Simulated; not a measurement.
# What x(Al) = 0.25, 8 atoms, Cm does to GaN

Consider GaN in the zinc blende structure (space group F-43m, No. 216; a = 4.498 Å).

The other end (x = 1) is AlN in the zinc blende structure (space group F-43m, No. 216): 10.43 Å³/atom, gap 3.94 eV (indirect, Γ–X); this end may not be an ambient phase.

The change: Al replaces 25.0 % of the Ga, ordered in a cell of 8 atoms (starting symmetry Cm) and fully relaxed.

Method: r2SCAN, PAW, cutoff 500 eV, without spin-orbit coupling. Settings: 11×11×6 k-points, 0.05 eV Fermi–Dirac smearing, for the changed cell.

```tsv
quantity	base	changed	shift
volume per atom	11.37 Å³	11.13 Å³	-0.24 Å³
band gap	2.17 eV	2.72 eV	+0.55 eV
gap character (in this cell's own zone, which can be folded)	direct at Γ	direct at Γ	–
valence-band top at Γ (three highest levels, from the VBM)	0.00, 0.00, 0.00 eV	0.00, -0.03, -0.07 eV	–
mixing energy	–	+1 meV/atom	–
deviation of the volume from the linear (Vegard-type) interpolation	–	-0.1 %	–
apparent bowing parameter b of this ordering, from Eg = [1−x] Eg[0] + x Eg[1] − b x [1−x] (mixes direct gaps with AlN's indirect one, so it is not the bowing of the direct gap at Γ)	–	-0.6 eV	–
mean first-shell distances	–	Ga–N 1.947 Å (end compound 1.948 Å), Al–N 1.895 Å (end compound 1.892 Å)	–
```

Final structure:

```xyz
8
Lattice="5.2372 -1.5793 0.0000 5.2372 1.5793 0.0000 -0.9558 0.0000 5.3832" Properties=species:S:1:pos:R:3 pbc="T T T"
N      6.6887     0.0000     3.0750
N      1.9189     0.0000     0.2967
N      9.5315     0.0000     1.6853
N      3.7563     0.0000     4.3643
Ga     9.5121     0.0000     5.3720
Ga     4.7692     0.0000     2.7043
Al     1.9001     0.0000     4.0344
Ga     7.6147     0.0000     1.3468
```

Each cell is one ordered arrangement of few atoms, which overstates ordering effects compared with a random alloy. Stability against distortions was not tested. This is not the structure that GaN has at room temperature and ambient pressure. This is not the structure that AlN has at room temperature and ambient pressure. Labels are those of the standard path for the cell's own space group.
